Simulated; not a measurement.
Cost and result by functional for the adsorption energy of H on the 1x1 (0001) surface of hexagonal WC (cut with top plane W), one in a 2x2 cell, started at the site 'hollow W-W-W', in the program (plane waves, PAW). Single points on the PBE structure, on one kind of machine; costs are rough ratios of the slab run's core time (references not counted) to the cheapest single point. r2SCAN's cost holds its higher cutoff (500 against 420 eV). Differences are taken against r2SCAN for comparison alone: no measured value is at hand, so the table doesn't rank accuracy.

Host crystal: hexagonal WC, a metal or without a clear band gap (PBE).

Model: 29-atom slab, 8.4 Å thick at the start under the adsorbate (thin: gaps and levels are the slab's own), 6x6x1 mesh, Fermi-Dirac 0.1 eV, dipole correction, 12 atoms held, the rest relaxed; held to the start's symmetry, so lower structures may exist; no spin, no spin-orbit, no U, no dispersion correction. At the end it is bonded to 3 W. In PBE it is, or lies within 0.03 eV of, the lowest of the starts that converged. These notes are the PBE run's. Adsorption energies are against ½ H2(g). A negative adsorption energy means that the adsorbate is more stable on the surface than in its reference.

```json
[
 {"functional": "RPBE", "relative cost": "1", "adsorption energy (eV)": "-0.74", "less r2SCAN (eV)": "0.25"},
 {"functional": "r2SCAN", "relative cost": "2", "adsorption energy (eV)": "-0.99", "less r2SCAN (eV)": "0.00"},
 {"functional": "PBE (the relaxed run's value)", "relative cost": "–", "adsorption energy (eV)": "-0.89", "less r2SCAN (eV)": "0.10"}
]
```

The values span 0.25 eV, while the single points' costs differ by a factor of roughly 2. Differences are of unrounded values.

The program is an electronic-structure code.
